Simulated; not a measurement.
```
CELL_PARAMETERS angstrom
      4.31236     0.00000     0.00000
     -2.15618     3.73461     0.00000
      0.00000     0.00000    32.26000
ATOMIC_POSITIONS crystal
  Te 0.66667 0.33333 0.26372
  In 0.33333 0.66667 0.30732
  In 0.33333 0.66667 0.39378
  Te 0.66667 0.33333 0.43733
  Te 0.66667 0.33333 0.56266
  In 0.33333 0.66667 0.60622
  In 0.33333 0.66667 0.69268
  Te 0.66667 0.33333 0.73628
```

Values marked by level come from PBE+D3(BJ) (plane waves to 420 eV, PAW); PBE+D3(BJ) with spin-orbit coupling (plane waves to 420 eV, PAW); HSE06 (plane waves to 420 eV, PAW). Geometries and values that name no level are of the first. Values not marked SOC have no spin–orbit coupling. Its k-point mesh 9×9×1, Fermi–Dirac width 0.01 eV. HSE06 ran on meshes of its own (6×6×1); its edges and gaps are taken over the mesh and over extra points off it, mostly where PBE has its edges. A dipole correction is on.

**Question.** Name the layers and their stacking, and give its binding and gap.

**Answer.** 2 layers of InTe, started at parallel, no shift (facing Te atop Te, which symmetry holds and which is mostly a maximum against sliding; InTe a predicted or substrate-bound sheet, here free).
The step of the vacuum level across the stack (top less bottom) comes out as 0.00 eV and the interaction energy of the frozen layers is -11.1 meV/Å². The interaction energy without the D3 term at this geometry is +1.4 meV/Å², the PBE gap over the mesh and listed points off it comes out as 1.20 eV, indirect (lowest direct gap 1.24 eV) and the valence and conduction edges under the vacuum level of the lower face is 5.18 and 3.98 eV. The HSE06 gap at the same geometry is 1.86 eV and the PBE+SOC gap at the same geometry comes out as 1.10 eV.
